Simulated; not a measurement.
Starting structure for the (321) surface of fcc La in its 1x1 cell, outermost plane spacing 0.71 Å in the ideal cut.

```xyz
15
Lattice="6.4730 0.0000 0.0000 -2.1577 8.0732 0.0000 0.0000 0.0000 26.0000" Properties=species:S:1:pos:R:3 pbc="T T T"
La     1.0788     6.3433     8.0562
La     4.3153     4.6133     8.7624
La     1.0788     2.8833     9.4687
La     4.3153     1.1533    10.1750
La    -1.0788     7.4966    10.8812
La     2.1577     5.7666    11.5875
La    -1.0788     4.0366    12.2937
La     2.1577     2.3066    13.0000
La     5.3942     0.5767    13.7063
La     0.0000     6.9199    14.4125
La     3.2365     5.1899    15.1188
La     0.0000     3.4600    15.8250
La     3.2365     1.7300    16.5313
La     0.0000     0.0000    17.2376
La     1.0788     6.3433    17.9438
```

These are PBE (plane waves to 420 eV, PAW) values and carry that method's errors.

Model: 15-atom slab, 9.9 Å thick at the start (thin: gaps and levels are the slab's own), 6x5x1 mesh, Fermi-Dirac 0.1 eV, dipole correction, all atoms relaxed; start symmetry kept, larger cells not searched; no spin, no spin-orbit, no U.

Problem. Which atoms move most when this structure relaxes, how far, and what energy is gained?

Solution. the energy falls by 0.20 eV. Moves over a fifth of the largest (Å, atoms counted from 1):

```csv
atom,Δx,Δy,Δz
La1,0.03,0.07,0.28
La15,-0.03,-0.07,-0.28
La4,-0.01,0.00,0.16
La12,0.01,0.00,-0.16
La2,-0.02,0.00,0.13
La14,0.02,0.00,-0.13
La7,0.04,0.00,-0.06
La9,-0.04,0.00,0.06
La3,0.05,0.02,-0.05
La13,-0.05,-0.02,0.05
```

Path of the relaxation:

```tsv
step	E − E_final (eV)	largest force component (eV/Å)
1	0.198	0.416
2	0.035	0.174
3	0.002	0.040
4	0.000	0.012
```
